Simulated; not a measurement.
Start of a relaxation of La 2H (hh) (a stacking that need not occur in nature):

```
CELL_PARAMETERS angstrom
      3.73556     0.00000     0.00000
     -1.86778     3.23509     0.00000
      0.00000     0.00000     6.10015
ATOMIC_POSITIONS crystal
  La 0.00000 0.00000 0.00000
  La 0.66667 0.33333 0.50000
```

Calculation: PBE (plane waves to 420 eV, PAW). Spin–orbit coupling is left out. Its k-point mesh 21×21×11, Fermi–Dirac width 0.05 eV.

Held fixed: nothing of the cell; free forces relaxed under 0.01 eV/Å.

### Question
What does it relax into, and how much energy is released?

### Answer
The energy falls by 0.003 eV, and the end has space group P6_3/mmc, which the start had and the run cannot lower.

```
CELL_PARAMETERS angstrom
      3.77626     0.00000     0.00000
     -1.88813     3.27034     0.00000
      0.00000     0.00000     6.09165
ATOMIC_POSITIONS crystal
  La 0.00000 0.00000 0.00000
  La 0.66667 0.33333 0.50000
```
